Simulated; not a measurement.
Step by step: energy change on adding Cl to slab B from Cl2 (gas)

This concerns the energy change on adding Cl to slab B from Cl2 (gas). Reaction: cell B + 1/2 Cl2 (gas) → cell A. A negative value means that the right-hand side lies lower.

A: a slab of Al2Cu (I4/mcm) cut along (110), 19 atoms, oblique cell of 4.93 × 4.88 Å (20.9 Å²), symmetry Cmm2, 13.7 Å thick under 16 Å of vacuum, in-plane vectors held at the crystal's; planes from bottom to top: Al2 | Al | Cu2 | Al | Al2 | Al | Cu2 | Al | Al2 | Al | Cu2 | Al | Cl, its two faces unlike (dipole correction applied); added, foreign or displaced atoms, above the top plane: Cl bound to 1 Al at 2.12 Å; against B it holds Cl more, on a cell whose top metal plane holds one Al. Spin state of A with PBE: run without spin.

B: a slab of Al2Cu (I4/mcm) cut along (110), 18 atoms, oblique cell of 4.93 × 4.88 Å (20.9 Å²), symmetry Cmm2, 11.2 Å thick under 16 Å of vacuum, in-plane vectors held at the crystal's; planes from bottom to top: (Al2 | Al | Cu2 | Al) × 3; all atoms within 0.5 Å of the crystal's sites, so no reconstruction; spin state with PBE: run without spin.

Setting: static, neutral cells (PAW) whose structures rest at the PBE level. The program runs with its default PAW set. Other levels take these structures. The lattices are those relaxed with PBE, so at other levels the solids can be strained, which adds to the spread. The r2SCAN runs carried a D4 dispersion term, which is taken off here; the LDA runs had none. No Hubbard U is applied. Cell A has symmetry Cmm2 and got no random move, so less symmetric positions, which may lie lower, weren't tried.

Total energies of the cells in eV, at zero smearing width. They compare only within one column; the weights balance every element.

| cell | atoms | weight | r2SCAN | LDA |
|---|---|---|---|---|
| A: Al2Cu(110) slab with Cl | 19 | +1 | -47357.81258 | -46534.40745 |
| B: Al2Cu(110) slab | 18 | −1 | -46272.10290 | -45488.54714 |
| Cl2 (gas) | 2 | −1/2 | -2167.03331 | -2087.52176 |

r2SCAN: (-47357.81258) − (-46272.10290) − 1/2 × (-2167.03331) = -2.193 eV.

LDA: (-46534.40745) − (-45488.54714) − 1/2 × (-2087.52176) = -2.099 eV.

What follows from the r2SCAN value: Per mole of the reaction as written, -2.193 eV × 96.485 = -211.6 kJ.
